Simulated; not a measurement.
**MoTe2, response to strain**

Take MoTe2 (space group P6_3/mmc, No. 194; a = 3.4966 Å, c = 13.6959 Å; layered, stacked along the Cartesian z axis) as the base.

Strains are applied to the cell and any free atomic positions relax.

Computed with PBE-D3(BJ), PAW, 420 eV (without spin-orbit coupling).

Notes on the quantities. energy relative to the base: free energy F.

```json
[
 {"case": "base", "largest internal atomic displacement": "–", "smallest direct gap": "1.03 eV", "shortest interatomic distance": "2.716 Å", "energy relative to the base": "0 meV/atom"},
 {"case": "isotropic strain −3.00 %", "largest internal atomic displacement": "[?]", "smallest direct gap": "[?]", "shortest interatomic distance": "2.688 Å", "energy relative to the base": "+36 meV/atom"},
 {"case": "isotropic strain −2.40 %", "largest internal atomic displacement": "[?]", "smallest direct gap": "0.70 eV", "shortest interatomic distance": "2.694 Å", "energy relative to the base": "[?]"},
 {"case": "isotropic strain −1.80 %", "largest internal atomic displacement": "0.048 Å", "smallest direct gap": "0.78 eV", "shortest interatomic distance": "2.700 Å", "energy relative to the base": "+12 meV/atom"},
 {"case": "isotropic strain −1.20 %", "largest internal atomic displacement": "0.032 Å", "smallest direct gap": "0.87 eV", "shortest interatomic distance": "2.705 Å", "energy relative to the base": "+5.3 meV/atom"},
 {"case": "isotropic strain −0.60 %", "largest internal atomic displacement": "0.016 Å", "smallest direct gap": "0.95 eV", "shortest interatomic distance": "2.711 Å", "energy relative to the base": "+1.3 meV/atom"}
]
```

Some entries are withheld; estimate them.


- isotropic strain −3.00 %, largest internal atomic displacement: 0.078 Å
- isotropic strain −3.00 %, smallest direct gap: 0.61 eV
- isotropic strain −2.40 %, largest internal atomic displacement: 0.063 Å
- isotropic strain −2.40 %, energy relative to the base: +22 meV/atom

With Te present, leaving out spin-orbit coupling can change the band edges. Whether these cells are dynamically stable was not tested. The D3 term's C6 switches between coordination references near this geometry, which can add small steps to energies.
